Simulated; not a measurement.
## A computed series for Pb: response to strain

Consider Pb in the fcc (Cu type) structure (space group Fm-3m, No. 225; a = 5.040 Å; relaxed with 0.1 eV smearing). Axes: x, y, z lie along the cube axes.

Strains are applied to the cell and any free atomic positions relax; under biaxial strain the out-of-plane vector relaxes too.

The values are results of PBE (plane waves to 420 eV, PAW, no spin-orbit coupling), not measurements.

Notes on the quantities. energy relative to the base: free energy F.

| biaxial strain, plane normal [001], relaxed out of plane (%) | energy relative to the base (meV/atom) |
|---|---|
| 0 | 0.0 |
| 0.5 | ? |
| 1 | 0.6 |
| 1.5 | 1.2 |
| 2 | 2.1 |
| 2.5 | 3.3 |
| 3 | 4.6 |

Q: Fit ΔE = Aε² + Bε³ (ε in %) to the rows shown and predict the withheld row.

A: Least squares on the printed values gives A = 0.574 and B = -0.021 meV/atom (largest residual 0.0 meV/atom); this predicts 0.1 meV/atom, and the run gives 0.1 meV/atom, in agreement.

Stability against distortions was not tested.

The program is an electronic-structure code.
